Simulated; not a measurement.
# Evanescent states of BaTiO₃ (P4mm, 5 atoms a cell, 13.1 Å³ an atom, -2 GPa at this level) along the normal of (100)

Computed with r2SCAN (plane waves, PAW).

The gap is the functional's own. No spin-orbit coupling. Mid-gap values are those at the computed energy nearest the middle.

Energies count from the valence-band top; κ is the least over a 8×8 mesh across the current.

```json
[
 {"E (eV)": "0.06", "κ (1/Å)": "0.114", "where": "off Γ"},
 {"E (eV)": "0.18", "κ (1/Å)": "0.192", "where": "off Γ"},
 {"E (eV)": "0.30", "κ (1/Å)": "0.242", "where": "off Γ"},
 {"E (eV)": "0.42", "κ (1/Å)": "0.280", "where": "off Γ"},
 {"E (eV)": "0.54", "κ (1/Å)": "?", "where": "off Γ"},
 {"E (eV)": "0.66", "κ (1/Å)": "?", "where": "Γ"},
 {"E (eV)": "0.78", "κ (1/Å)": "?", "where": "Γ"},
 {"E (eV)": "0.90", "κ (1/Å)": "?", "where": "Γ"},
 {"E (eV)": "1.02", "κ (1/Å)": "?", "where": "Γ"},
 {"E (eV)": "1.14", "κ (1/Å)": "?", "where": "Γ"},
 {"E (eV)": "1.26", "κ (1/Å)": "?", "where": "Γ"},
 {"E (eV)": "1.38", "κ (1/Å)": "?", "where": "Γ"},
 {"E (eV)": "1.50", "κ (1/Å)": "?", "where": "Γ"},
 {"E (eV)": "1.62", "κ (1/Å)": "?", "where": "Γ"},
 {"E (eV)": "1.74", "κ (1/Å)": "0.212", "where": "Γ"},
 {"E (eV)": "1.86", "κ (1/Å)": "0.187", "where": "Γ"},
 {"E (eV)": "1.98", "κ (1/Å)": "0.153", "where": "Γ"},
 {"E (eV)": "2.10", "κ (1/Å)": "0.103", "where": "Γ"}
]
```

**Question.** Some entries are withheld; supply them.

**Answer.** 
- 0.54, κ (1/Å): 0.292
- 0.66, κ (1/Å): 0.298
- 0.78, κ (1/Å): 0.297
- 0.90, κ (1/Å): 0.295
- 1.02, κ (1/Å): 0.290
- 1.14, κ (1/Å): 0.283
- 1.26, κ (1/Å): 0.275
- 1.38, κ (1/Å): 0.264
- 1.50, κ (1/Å): 0.250
- 1.62, κ (1/Å): 0.233
